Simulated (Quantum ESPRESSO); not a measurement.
# Input and output of a self-consistent single point for InN (P6_3mc, 4 atoms in the cell) (Quantum ESPRESSO)

Level of theory: PBE, GBRV 1.5 ultrasoft (PBE) pseudopotentials (plane waves; Quantum ESPRESSO).

This input was run:

```fortran
&control
   calculation = 'scf'
   prefix = 'inn'
   outdir = './tmp'
   pseudo_dir = './'
   tprnfor = .true.
   tstress = .true.
/
&system
   ibrav = 0
   nat = 4
   ntyp = 2
   ecutwfc = 40
   ecutrho = 200
   occupations = 'smearing'
   smearing = 'fd'
   degauss = 0.0073499
/
&electrons
   conv_thr = 1.0d-9
   mixing_beta = 0.3
/
ATOMIC_SPECIES
In   114.8180  in_pbe_v1.4.uspp.F.UPF
N     14.0070  n_pbe_v1.2.uspp.F.UPF
ATOMIC_POSITIONS angstrom
In    1.79519340    1.03645539    2.90116495
In    0.00000000    2.07291078    0.00278245
N     1.79519340    1.03645539    5.09837075
N     0.00000000    2.07291078    2.19998825
K_POINTS automatic
14 14 8  0 0 0
CELL_PARAMETERS angstrom
   3.59038680     0.00000000     0.00000000
  -1.79519340     3.10936618     0.00000000
   0.00000000     0.00000000     5.79676500
```

Log, with long lists cut:

```
     Message from routine setup:
     using ibrav=0 with symmetry is DISCOURAGED, use correct ibrav instead
     G-vector sticks info
     --------------------
     sticks:   dense  smooth     PW     G-vecs:    dense   smooth      PW
     Sum         637     511    151                20869    14907    2539

     bravais-lattice index     =            0
     lattice parameter (alat)  =       6.7848  a.u.
     unit-cell volume          =     436.7123 (a.u.)^3
     number of atoms/cell      =            4
     number of atomic types    =            2
     number of electrons       =        36.00
     number of Kohn-Sham states=           22
     kinetic-energy cutoff     =      40.0000  Ry
     charge density cutoff     =     200.0000  Ry
     scf convergence threshold =      1.0E-09
     mixing beta               =       0.3000
     number of iterations used =            8  plain     mixing
     Exchange-correlation= SLA  PW   PBE  PBE
                           (   1   4   3   4   0   0   0)

     crystal axes: (cart. coord. in units of alat)
               a(1) = (   1.000000   0.000000   0.000000 )
               a(2) = (  -0.500000   0.866025   0.000000 )
               a(3) = (   0.000000   0.000000   1.614524 )

     reciprocal axes: (cart. coord. in units 2 pi/alat)
               b(1) = (  1.000000  0.577350 -0.000000 )
               b(2) = (  0.000000  1.154701  0.000000 )
               b(3) = (  0.000000 -0.000000  0.619378 )

     ./in_pbe_v1.4.uspp.F.UPF
     Pseudo is Ultrasoft + core correction, Zval = 13.0
     Using radial grid of  889 points,  6 beta functions with:
     Q(r) pseudized with  6 coefficients,  rinner =    1.400   1.400   1.400
                                                       1.400   1.400

     ./n_pbe_v1.2.uspp.F.UPF
     Pseudo is Ultrasoft + core correction, Zval =  5.0
     Using radial grid of  729 points,  4 beta functions with:
     Q(r) pseudized with  8 coefficients,  rinner =    0.900   0.900   0.900

     atomic species   valence    mass     pseudopotential
     In               13.00   114.81800     In( 1.00)
     N                 5.00    14.00700     N ( 1.00)

     12 Sym. Ops. (no inversion) found ( 6 have fractional translation)

   Cartesian axes

     site n.     atom                  positions (alat units)
         1        In     tau(   1) = (   0.5000000   0.2886751   0.8080369  )
         2        In     tau(   2) = (   0.0000000   0.5773503   0.0007750  )
         3        N      tau(   3) = (   0.5000000   0.2886751   1.4200060  )
         4        N      tau(   4) = (   0.0000000   0.5773503   0.6127441  )

     number of k points=   120  Fermi-Dirac smearing, width (Ry)=  0.0073

     Number of k-points >= 100: set verbosity='high' to print them.

     Dense  grid:    20869 G-vectors     FFT dimensions: (  32,  32,  50)

     Smooth grid:    14907 G-vectors     FFT dimensions: (  27,  27,  48)

     Initial potential from superposition of free atoms

     starting charge      33.0000, renormalised to      36.0000

     Self-consistent Calculation

     iteration #  1     ecut=    40.00 Ry     beta= 0.30
     Davidson diagonalization with overlap
     ethr =  1.00E-02,  avg # of iterations =  2.9

     total energy              =    -306.67424830 Ry
     estimated scf accuracy    <       4.46846784 Ry

     iteration #  2     ecut=    40.00 Ry     beta= 0.30
     Davidson diagonalization with overlap
     ethr =  1.00E-02,  avg # of iterations =  2.0

     total energy              =    -307.18584526 Ry
     estimated scf accuracy    <       0.34627527 Ry

     iteration #  3     ecut=    40.00 Ry     beta= 0.30
     Davidson diagonalization with overlap
     ethr =  9.62E-04,  avg # of iterations =  2.0

     total energy              =    -307.20365842 Ry
     estimated scf accuracy    <       0.04900400 Ry

   [... 7 blocks of this kind left out ...]

     iteration # 11     ecut=    40.00 Ry     beta= 0.30
     Davidson diagonalization with overlap
     ethr =  3.51E-11,  avg # of iterations =  2.0

     total energy              =    -307.20702866 Ry
     estimated scf accuracy    <          1.7E-09 Ry

     iteration # 12     ecut=    40.00 Ry     beta= 0.30
     Davidson diagonalization with overlap
     ethr =  4.64E-12,  avg # of iterations =  2.0

     End of self-consistent calculation

     Number of k-points >= 100: set verbosity='high' to print the bands.

     the Fermi energy is     9.2209 ev

!    total energy              =    -307.20702872 Ry
     estimated scf accuracy    <          1.7E-10 Ry
     smearing contrib. (-TS)   =      -0.00012657 Ry
     internal energy E=F+TS    =    -307.20690215 Ry

     The total energy is F=E-TS. E is the sum of the following terms:
     one-electron contribution =     -85.35395023 Ry
     hartree contribution      =      72.20881382 Ry
     xc contribution           =     -86.38903233 Ry
     ewald contribution        =    -207.67273341 Ry

     convergence has been achieved in  12 iterations

     Forces acting on atoms (cartesian axes, Ry/au):

     atom    1 type  1   force =     0.00000000    0.00000000    0.00004688
     atom    2 type  1   force =     0.00000000    0.00000000    0.00004688
     atom    3 type  2   force =     0.00000000   -0.00000000   -0.00004688
     atom    4 type  2   force =     0.00000000    0.00000000   -0.00004688

     Total force =     0.000094     Total SCF correction =     0.000002

          total   stress  (Ry/bohr**3)                   (kbar)     P=      -22.36
  -0.00015590   0.00000000   0.00000000          -22.93        0.00        0.00
   0.00000000  -0.00015590   0.00000000            0.00      -22.93        0.00
   0.00000000   0.00000000  -0.00014430            0.00        0.00      -21.23

   JOB DONE.
```

The run converged in 12 iterations.

The starting cell comes from a database of computed structures (which also holds hypothetical and non-ambient phases and stackings), without a prior relaxation at this level. Its lattice was rescaled by a random factor within 2.5 % of one. The run gives no clean gap (levels at the Fermi energy touch, overlap or are partly filled at this smearing), which alone does not show that the compound is a metal.

Cost on one core of a shared machine: roughly 2 min.
